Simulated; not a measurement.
```xyz
16
Lattice="6.5283 0.0000 0.0000 0.0000 5.6248 0.0060 0.0000 0.0056 5.2934" Properties=species:S:1:pos:R:3 pbc="T T T"
Zn    -0.0314     1.9529    -0.0536
Zn     3.2956     1.9529    -0.0536
Ga     1.6321     4.6069    -0.0193
Zn     4.8962     4.6047     0.0169
Ga     1.6321     0.9029     2.6385
Zn     4.8962     0.8242     2.6819
Ga     3.2734     3.8262     2.6925
Ga    -0.0092     3.8262     2.6925
O      0.0941     1.9006     2.0644
O      3.1701     1.9006     2.0644
N      1.6321     4.7220     1.9553
N      4.8962     4.5955     2.0176
O      1.6321     0.8655     4.5693
O      4.8962     0.9673     4.6783
N      3.2068     3.7948     4.5994
N      0.0573     3.7948     4.5994
```

The mixing enthalpy is taken against the end members in the wurtzite type, relaxed in the same cell and mesh.

Level of theory: PBE (plane waves to 420 eV, PAW). Scalar-relativistic, without spin–orbit coupling; PBE gaps are too small against experiment. Its k-point mesh 3×4×4, Fermi–Dirac width 0.01 eV.

### Question
Give the composition and order of this alloy cell, and its volume, bond lengths, mixing enthalpy and gap.

### Answer
A 16-atom cell of (Ga,Zn)(N,O) started in the wurtzite structure, site fractions Ga 0.500, Zn 0.500, N 0.500, O 0.500, short-range order 0.00 in the first shell of the mixed sites (0 is random, a negative value favours unlike neighbours), space group Pm at the end.
```
Item                                                                                               Value
----------------------------------------------------------  --------------------------------------------
volume per atom                                                                                 12.15 Å³
O–Zn bonds                                                  2.071 Å on average, from 1.965 to 2.126 (10)
Ga–N bonds                                                  1.938 Å on average, from 1.898 to 2.010 (10)
N–Zn bonds                                                   1.980 Å on average, from 1.947 to 2.006 (6)
Ga–O bonds                                                   1.972 Å on average, from 1.921 to 2.028 (6)
mixing enthalpy per site of the first mixed sublattice                                            99 meV
departure of the mean lattice parameter from Vegard's line                                        +0.3 %
PBE gap over the mesh and listed points off it                                                   0.33 eV
gap bowing from this cell (PBE)                                                                   3.6 eV
```
